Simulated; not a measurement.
Pressure series in SnSe

Base system: SnSe in the GeS type structure (space group Pnma, No. 62; a = 11.2301 Å, b = 4.1117 Å, c = 4.2372 Å).

Cell and atoms are relaxed at each pressure.

The values are results of PBEsol-D3(BJ) (plane waves to 420 eV, PAW, scalar-relativistic without spin-orbit coupling), not measurements.

Two rows of this table had their results exchanged by mistake.

| pressure | volume per atom (Å³) | shortest distance (Å) | band gap |
|---|---|---|---|
| pressure 3 GPa | 23.10 | 2.701 | zero |
| pressure 7 GPa | 21.90 | 2.678 | zero |
| pressure 15 GPa | 15.13 | 2.436 | zero |
| pressure 30 GPa | 18.36 | 2.580 | zero |
| pressure 50 GPa | 16.71 | 2.513 | zero |
| pressure 75 GPa | 20.28 | 2.641 | zero |

Question: Which two?

Answer: The rows for pressure 15 GPa and pressure 75 GPa: the volume has to fall steadily with pressure, so 20.28 Å³ belongs to pressure 15 GPa and 15.13 Å³ to pressure 75 GPa.

A case with no gap was solved on a k-mesh chosen for an insulator, which is coarse for it. From pressure 75 GPa on, the axis ratios lie over 15 % from the base's, so the cell there is far from its starting form. Load acts through the strain it causes; cell and atoms are relaxed under it. Stability against distortions was not tested. No other phases were tried under pressure. The final runs are not spin-polarised. Along this pressure series the structure jumps between pressure 3 GPa and pressure 7 GPa; cells beyond that are another form of it. The D3 term's C6 switches between coordination references near this geometry, which can add small steps to energies. A zero or small gap of SnSe can be the functional's error rather than a property of the material.

The program is a first-principles code.
